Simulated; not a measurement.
## CsSnBr3, response to strain

The parent structure is CsSnBr$_{3}$ in the cubic perovskite structure (space group Pm-3m, No. 221; a = 5.896 Å). Axes: x, y, z lie along the cube axes.

Strains are applied to the cell and any free atomic positions relax; under biaxial strain the out-of-plane vector relaxes too.

Levels (PAW, earlier PAW set): PBE (420 eV, no SOC); PBEsol (420 eV, no spin-orbit coupling).

The base cell above is that of PBE; each level relaxes its own structures.

```json
[
 {"case": "biaxial strain +4.27 %, plane normal [001], relaxed out of plane", "shortest interatomic distance, PBE": "290.9 pm", "shortest interatomic distance, PBEsol": "285.2 pm"},
 {"case": "uniaxial strain ε_zz = −4.13 %", "shortest interatomic distance, PBE": "282.6 pm", "shortest interatomic distance, PBEsol": "276.3 pm"},
 {"case": "tensor shear ε_yz = +1.99 %", "shortest interatomic distance, PBE": "294.8 pm", "shortest interatomic distance, PBEsol": "288.2 pm"}
]
```

PBE lies above PBEsol in every row, by 5.7 pm to 6.6 pm. They put the cases in the same order.

Stability against distortions was not tested. All final runs are without spin polarisation. Many cubic perovskites are stable only at high temperature; tilts and polar distortions were not tested.
